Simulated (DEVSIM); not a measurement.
Structure: CdTe p-n junction from an implanted or diffused profile, at 300 K.

| layer (left to right) | material | thickness (μm) | Nd (cm⁻³) | τn (s) | τp (s) |
|---|---|---|---|---|---|
| 1 | CdTe | 37.0 | 2.8e17 | 4.1e-10 | 4.1e-10 |

Added acceptor profile: 3e18 cm⁻³ × exp(−(x − 0 μm)²/(2·(0.16 μm)²)). Left contact: ohmic. Right contact: ohmic. Voltage is applied to the left contact. Recombination: SRH at mid-gap, radiative, Auger. Mobility is μmin + (μ − μmin)/(1 + (N/Nref)^α).

This is a model device: material constants are rounded textbook-type values typed into the input, and sizes, dopings and lifetimes were drawn at random. Values at 300 K.

| parameter | CdTe |
|---|---|
| gap (eV) | 1.5 |
| affinity (eV) | 4.28 |
| permittivity | 10.2 |
| Nc (cm⁻³) | 8e17 |
| Nv (cm⁻³) | 1.8e19 |
| μn (cm²/Vs) | 1000 |
| μp (cm²/Vs) | 80 |
| μn,min | 100 |
| μp,min | 10 |
| Nref,n | 1e17 |
| Nref,p | 1e17 |
| αn | 0.6 |
| αp | 0.6 |
| B (cm³/s) | 1e-10 |
| Cn (cm⁶/s) | 1e-30 |
| Cp (cm⁶/s) | 1e-30 |

Model (solved in DEVSIM): 1D drift-diffusion, Boltzmann statistics, complete ionisation; no tunnelling, impact ionisation, image-force lowering or self-heating.

**Question.** Tabulate band edges, carrier densities and field at -2.0 V on the left contact.

**Answer.** Energies count from the Fermi level of the right contact; mesh points crowd at the junctions.

```tsv
x (μm)	Ec (eV)	Ev (eV)	n (cm⁻³)	p (cm⁻³)	field (V/cm)
0.000	3.451	1.951	< 1e2	2.7e18	-26
0.02352	3.451	1.951	< 1e2	2.7e18	-260
0.05983	3.449	1.949	< 1e2	2.5e18	-670
0.1159	3.443	1.944	< 1e2	2.0e18	-1300
0.2385	3.416	1.916	< 1e2	7.0e17	-3500
0.3552	1.738	0.238	< 1e2	690	-270000
0.4768	0.032	-1.468	2.3e17	< 1e2	-2500
0.6400	0.027	-1.473	2.8e17	< 1e2	-24
0.7628	0.027	-1.473	2.8e17	< 1e2	≈ 0
0.9978	0.027	-1.473	2.8e17	< 1e2	≈ 0
1.521	0.027	-1.473	2.8e17	< 1e2	≈ 0
3.296	0.027	-1.473	2.8e17	< 1e2	≈ 0
6.640	0.027	-1.473	2.8e17	< 1e2	≈ 0
14.09	0.027	-1.473	2.8e17	< 1e2	≈ 0
28.13	0.027	-1.473	2.8e17	< 1e2	≈ 0
32.92	0.027	-1.473	2.8e17	< 1e2	≈ 0
35.13	0.027	-1.473	2.8e17	< 1e2	≈ 0
36.15	0.027	-1.473	2.8e17	< 1e2	≈ 0
36.72	0.027	-1.473	2.8e17	< 1e2	≈ 0
36.88	0.027	-1.473	2.8e17	< 1e2	≈ 0
36.96	0.027	-1.473	2.8e17	< 1e2	≈ 0
37.00	0.027	-1.473	2.8e17	< 1e2	≈ 0
```
